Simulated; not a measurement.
A computed series for MoP: point defects

Take a 28-atom supercell of MoP (space group P-6m2, No. 187; a = 3.206 Å, c = 3.174 Å) at its relaxed geometry as the base.

One neutral defect a cell, atoms relaxed at fixed cell.

Computed with PBEsol (PAW; 420 eV plane waves; scalar-relativistic without spin-orbit coupling).

Candidates:
(a) S on a P site
(b) Si on a P site
(c) H interstitial (started 1.93 Å from the nearest host atom)

Before the change:

The pressure comes out as 0.0 GPa.

### Question
Order them by pressure, highest first.

### Answer
(c) H interstitial (started 1.93 Å from the nearest host atom) (1.4 GPa), (b) Si on a P site (0.8 GPa), (a) S on a P site (-0.1 GPa)

The cell is small, so the values are those of an ordered compound at a high defect concentration; dilute-limit values will differ. The final runs are not spin-polarised. An odd electron count without spin: Mo14P13S, Mo14SiP13 and Mo14P14H.
